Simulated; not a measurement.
**BeTe under load (space group Imm2): band-edge transport data**

Input:

```
CELL_PARAMETERS angstrom
     -0.02558     2.80453     2.84656
      2.80453    -0.02558     2.84656
      2.77896     2.77896     0.00000
ATOMIC_POSITIONS crystal
  Be 0.00102 0.00102 0.99898
  Te 0.74898 0.74898 0.75102
```

The numbers are results of r2SCAN with spin-orbit coupling, rigid bands (plane waves, PAW), not measurements. Condition of this run: uniaxial stress along [110] of 2 GPa (compression positive) (the target of the relaxation). Geometry: cell and atoms relaxed with r2SCAN, then loaded as said.

```
Property                                                                                                                                                          Result
---------------------------------------------------------------------------------------------------------------------------------------  -------------------------------
band gap                                                                                                                                                         1.96 eV
electron conductivity mass (300 K, dilute)                                                                                               0.46 (x), 0.46 (y), 0.27 (z) mₑ
hole conductivity mass (300 K, dilute)                                                                                                   0.32 (x), 0.32 (y), 0.41 (z) mₑ
effective density of states N_c (300 K)                                                                                                                      1.9e19 cm⁻³
effective density of states N_v (300 K)                                                                                                                      5.4e18 cm⁻³
density-of-states mass, electrons                                                                                                                                0.82 mₑ
density-of-states mass, holes                                                                                                                                    0.36 mₑ
Seebeck coefficient, n-type 1e19 cm⁻³, 300 K                                                                                                                   -279 μV/K
best n-type power factor at 300 K for τ = 10 fs (best axis; densities from 1e16 to 1e21 cm⁻³ tried, whether or not they can be reached)     10.9 μW/(cm·K²) at 1e20 cm⁻³
Seebeck coefficient, p-type 1e19 cm⁻³, 300 K                                                                                                                    195 μV/K
best p-type power factor at 300 K for τ = 10 fs (best axis; densities from 1e16 to 1e21 cm⁻³ tried, whether or not they can be reached)      5.0 μW/(cm·K²) at 1e20 cm⁻³
```

The axes x, y and z are the cube axes, not the principal axes under this load. Equal values along x and y therefore don't mean isotropy in the plane: the holes' conductivity tensor has a large xy element, and holes are much lighter along the stress axis [110] than along [1-10].

Rigid bands; masses and Seebeck coefficients take one relaxation time τ for all states and one kind of carrier; polarons and phonon drag are left out.
